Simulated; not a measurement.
Amorphous cells of 8 compositions: the gap between the highest filled and lowest empty level at the zone centre, by PBE and by a single point of HSE06 on the same geometry (PBE, scalar-relativistic without spin-orbit coupling (plane waves to 420 eV, PAW); exact exchange cut at the cells' faces). The networks come from melt-quench runs on the CHGNet potential or by ab initio MD at compositions and starting densities chosen by hand, with anions pushed apart in the CHGNet dynamics, and DFT then relaxed them. The cells are small and were quenched far faster than real films, so single cells scatter. Defect or tail levels can set these gaps. The rows are the first to finish with both values and no moments.

```csv
cell,PBE gap x (eV),HSE06 gap y (eV)
"A (Si64O64, 2.28 g/cm3)",0.37,0.85
"B (Hf19O36, 9.06 g/cm3)",0.84,1.49
"C (Al28O43Ag2, 3.30 g/cm3)",1.71,3.28
"D (Al52O78, 2.97 g/cm3)",2.85,withheld
"E (Al28O43Ba, 3.26 g/cm3)",3.39,5.06
"F (Zr30O60, 5.43 g/cm3)",3.49,4.98
"G (Al45O72H9, 3.27 g/cm3)",3.74,5.47
"H (Si20Al32O88, 2.86 g/cm3)",3.81,5.56
```

Question: Fit a straight line through the 7 full rows and predict the withheld value for D (Al52O78, 2.97 g/cm3).

Answer: Means: x = 2.479, y = 3.813. Slope = Σ(Δx Δy) / Σ(Δx²) = 17.2 / 12.94 = 1.33; the r.m.s. residual is 0.213. Prediction: 3.813 + 1.33 × (2.85 − 2.479) = 4.31. The run gave 4.51, 0.20 above the line.
